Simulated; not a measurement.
Input for HgS 3C with intrinsic stacking, 8 layers (in a parent form that need not be the stable one):

Input:
```yaml
crystal:
  lattice:
    - [4.236653621, 0.0, 0.0]
    - [-2.118326811, 3.669049663, 0.0]
    - [0.0, 0.0, 27.673705679]
  atoms:
    - { symbol: Hg, position: [0.0, 0.0, 0.0] }
    - { symbol: S, position: [0.0, 0.0, 0.09375] }
    - { symbol: Hg, position: [0.3333333, 0.6666667, 0.125] }
    - { symbol: S, position: [0.3333333, 0.6666667, 0.21875] }
    - { symbol: Hg, position: [0.6666667, 1.3333333, 0.25] }
    - { symbol: S, position: [0.6666667, 1.3333333, 0.34375] }
    - { symbol: Hg, position: [0.0, 0.0, 0.375] }
    - { symbol: S, position: [0.0, 0.0, 0.46875] }
    - { symbol: Hg, position: [0.3333333, 0.6666667, 0.5] }
    - { symbol: S, position: [0.3333333, 0.6666667, 0.59375] }
    - { symbol: Hg, position: [0.6666667, 1.3333333, 0.625] }
    - { symbol: S, position: [0.6666667, 1.3333333, 0.71875] }
    - { symbol: Hg, position: [0.0, 0.0, 0.75] }
    - { symbol: S, position: [0.0, 0.0, 0.84375] }
    - { symbol: Hg, position: [0.3333333, 0.6666667, 0.875] }
    - { symbol: S, position: [0.3333333, 0.6666667, 0.96875] }
basis:
  ecutwfc: 420
  ecutrho_ratio: 4
  xc_grid: 2
kpoints:
  mp_grid: { grid: [12, 12, 2] }
hamiltonian:
  xc: pbe
  dispersion: none
  pseudopotentials: { kind: paw }
scf:
  n_extra_bands: 17
  occupations: { method: fermi_dirac, width: 0.01 }
output:
  forces: true
  stress: true
  eigenstates:
    kpoints:
      - [0, 0, 0]
      - [0.5, 0, 0]
      - [0.5, 0, 0.5]
    e_range: [-4.0, 6.0]
    localisation: true
relax:
  f_tol: 0.01
  max_steps: 60
  cell: { fix: [a, b, gamma], stress_tol: 0.03 }
```

Calculation: PBE (plane waves to 420 eV, PAW). Spin–orbit coupling is left out. Its k-point mesh 12×12×2, Fermi–Dirac width 0.01 eV.

Task: What does the end of the output print (band table and long remarks left out, numbers rounded to eight decimals)?

Result: 
```
SCF converged after 6 iterations
Free energy (F): -117726.475896 eV
Harris-Foulkes:  -117726.475896 eV  (|F-HF|=4.37e-11)
Internal energy: -117726.475744 eV  (E = F + TS)
E sigma→0 (E₀):  -117726.475820 eV
Entropy (-TS):   -0.000152 eV (-0.009 meV/atom)
Fermi energy:    7.209348 eV
--- Per-component energies (eV) ---
  E_band       = -4117.911927
  E_kinetic    = 5663.703607
  E_local      = -28265.448254  (includes V_loc(G=0)·N_el)
  E_nonlocal   = 814.246972
  E_hartree    = 12006.525192
  E_xc         = -2529.474701
  E_vxc        = -2783.477736  (∫ρ·V_xc dr)
  E_paw        = -84354.756129  (= ΣΔE_a)
  E_vpaw       = -3559.994305  (= ΣTr[D̂ρ^β])
  E_aug_tail   = 0.007437  (compensation charges beyond the density's cutoff)
  E_ewald      = -21061.279868
  E_smearing   = -0.000152  (= −TS)
  E_closure    = 0.000000  (closes the sum)
  Σ components = -117726.475896   (vs F -117726.475896, Δ=0.00e0)
--- Forces (eV/Å), atoms counted from 1 ---
  atom   1  Hg    0.00000000     0.00000000    -0.00482375
  atom   2  S      0.00000000     0.00000000     0.00042567
  atom   3  Hg     0.00000000    0.00000000    -0.00470121
  atom   4  S      0.00000000     0.00000000     0.00522744
  atom   5  Hg     0.00000000    0.00000000    -0.00291002
  atom   6  S      0.00000000     0.00000000     0.00346750
  atom   7  Hg     0.00000000    0.00000000    -0.00321918
  atom   8  S      0.00000000     0.00000000     0.00321711
  atom   9  Hg     0.00000000    0.00000000    -0.00341525
  atom  10  S     0.00000000     0.00000000     0.00315564
  atom  11  Hg     0.00000000    0.00000000    -0.00372210
  atom  12  S      0.00000000     0.00000000     0.00328972
  atom  13  Hg     0.00000000    0.00000000    -0.00339974
  atom  14  S      0.00000000     0.00000000     0.00729578
  atom  15  Hg     0.00000000    0.00000000    -0.00311909
  atom  16  S      0.00000000    0.00000000     0.00323305
  max |Σ_I F_I| component: 1.59e-6 eV/Å
--- Stress (GPa, compression-positive) ---
       -0.005118      0.000000      0.000000
       0.000000      -0.005118      0.000000
       0.000000      0.000000       0.008568
  P = ⅓ Tr σ = -0.0006 GPa (-0.006 kbar)
--- Relaxed structure (2 steps of the walk, 2 accepted, 1 SCFs on fresh bases) ---
  F+E_penalty+E_count = -117726.47589586 eV   max|allowed force component| = 7.296e-3 eV/Å   (the final SCF, on the basis selected at the relaxed cell)
  cell:  # Å, volume = 430.2562 Å³
    - [4.23665362, 0.0, 0.0]
    - [-2.11832681, 3.66904966, 0.0]
    - [0.0, 0.0, 27.67901410]
  atoms:
    - { symbol: Hg, position: [0.0, 0.0, 6.77380380e-5] }
    - { symbol: S, position: [0.0, 0.0, 0.09392013] }
    - { symbol: Hg, position: [0.33333333, 0.66666667, 0.12509147] }
    - { symbol: S, position: [0.33333333, 0.66666667, 0.21880554] }
    - { symbol: Hg, position: [0.66666667, 1.33333333, 0.25001933] }
    - { symbol: S, position: [0.66666667, 1.33333333, 0.34377564] }
    - { symbol: Hg, position: [0.0, 0.0, 0.37499407] }
    - { symbol: S, position: [0.0, 0.0, 0.46874950] }
    - { symbol: Hg, position: [0.33333333, 0.66666667, 0.49996763] }
    - { symbol: S, position: [0.33333333, 0.66666667, 0.59372290] }
    - { symbol: Hg, position: [0.66666667, 1.33333333, 0.62493546] }
    - { symbol: S, position: [0.66666667, 1.33333333, 0.71869109] }
    - { symbol: Hg, position: [0.0, 0.0, 0.74988997] }
    - { symbol: S, position: [0.0, 0.0, 0.84364237] }
    - { symbol: Hg, position: [0.33333333, 0.66666667, 0.87492109] }
    - { symbol: S, position: [0.33333333, 0.66666667, 0.96880608] }
```

Cost: about 11 core-minutes (a rough figure).
